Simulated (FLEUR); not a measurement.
FLEUR run on LaSi₂Pt₂ (I4/mmm, 5 atoms in the cell): self-consistent single point.

Method: LDA (Perdew-Zunger), all-electron FLAPW (FLEUR), scalar-relativistic valence.

```
CELL_PARAMETERS angstrom
     -2.12046     2.12046     4.90893
      2.12046    -2.12046     4.90893
      2.12046     2.12046    -4.90893
ATOMIC_POSITIONS crystal
  La 0.00000 0.00000 0.00000
  Si 0.25000 0.75000 0.50000
  Si 0.75000 0.25000 0.50000
  Pt 0.63737 0.63737 0.00000
  Pt 0.36263 0.36263 0.00000
```

Reference input (self-consistent single point, DFT, PBEsol, all-electron FLAPW (FLEUR), scalar-relativistic valence): Kmax = 4.2 1/bohr; GmaxXC = 12.6 1/bohr; xcFunctional = PBEs; jspins = 1; l_soc = F; mode = gauss; fermiSmearingEnergy = 0.00499791 Htr; mesh (inpgen div1-3) = 9 9 9; inpgen gamma flag = false; Gmax = 12.6 1/bohr; numbands = 0; maxIterBroyd = 15. This run's input differs from it in these lines:

```diff
@@ -17,3 +17,3 @@
 &comp jspins=1 /
-&exco xctyp='PBEs' /
+&exco xctyp='pz' /
 &kpt div1=9 div2=9 div3=9 /
@@ -30,3 +30,3 @@
       <coreElectrons ctail="T" frcor="F" kcrel="0" coretail_lmax="0"/>
-      <xcFunctional name="PBEs" relativisticCorrections="F"/>
+      <xcFunctional name="pz" relativisticCorrections="F"/>
       <magnetism jspins="1"/>
```

Log, with long lists cut:

```
 Iteration:     1   Distance:      17.68908163 me/bohr^3
 Iteration:     2   Distance:      14.35448724 me/bohr^3
 Iteration:     3   Distance:       6.29915001 me/bohr^3
 Iteration:     4   Distance:       4.51412082 me/bohr^3
 Iteration:     5   Distance:       1.61593718 me/bohr^3
   [... 12 lines left out ...]
 Iteration:    18   Distance:       0.00008605 me/bohr^3
 Iteration:    19   Distance:       0.00003151 me/bohr^3
 Iteration:    20   Distance:       0.00001006 me/bohr^3
 Iteration:    21   Distance:       0.00000759 me/bohr^3
 Reset of history
 Run finished successfully
 Stop message:
   Structural relaxation: new displacements generated

[file out, last iteration]
             iter=     22
[...]
          total density-effective poten   -8.0024860190E+04
          total charge density-energy d   -9.3155405927E+02
 Updated energy parameters for spin:           1
[...]
 fermi energy and band-weighting factors:

[...]
FERMIE:
          first approx. to ef    (T=0)  :   0.470263 htr   (energy of the highest occ. eigenvalue)
          number of occ. states  (T=0)  :       1904
          first approx. to seigv (T=0)  : -10.548302 htr
          sum of weights of occ. states :  25.507545
          sum of semicore charge        :   0.000000 e
          fermi energy=   0.46984 har   work function= -12.78494 ev
          number of valence electrons=  51.00000
   [... lines left out ...]
          total moment                 =     0.00000
 Direct bandgap for spin            1 :    8.8641471889903678E-003  Htr
   [... lines left out ...]
      1               0.00012234                    0.00000646                      336099.51603740     density at radius of nuncleus
      1                                                                             359022.00800378     average density over nuncleus
      2               0.00007181                    0.00001726                        1884.17465768     density at radius of nuncleus
      2
```

The run converged in 21 iterations. FLEUR gives forces in its relaxation mode, with a further iteration, so its stop message speaks of a relaxation. 

The starting cell comes from a database of computed structures, without a prior relaxation at this level. It is a hypothetical arrangement of Pt and Si: the known LaPt₂Si₂ has the CaBe₂Ge₂ structure (P4/nmm). Its lattice was rescaled by a random factor within 2.5 % of one. Spin-orbit coupling is off. Spin polarisation is off. Values depend on the basis (sphere radii, cutoffs, local orbitals), which need not be converged. The log's line on a gap gives a spacing of levels on this mesh, which the program prints for metals too. Its "work function" is only the Fermi energy with the sign changed: a bulk cell has no vacuum level to measure from.

Cost on one core of a shared machine: roughly 6 min.
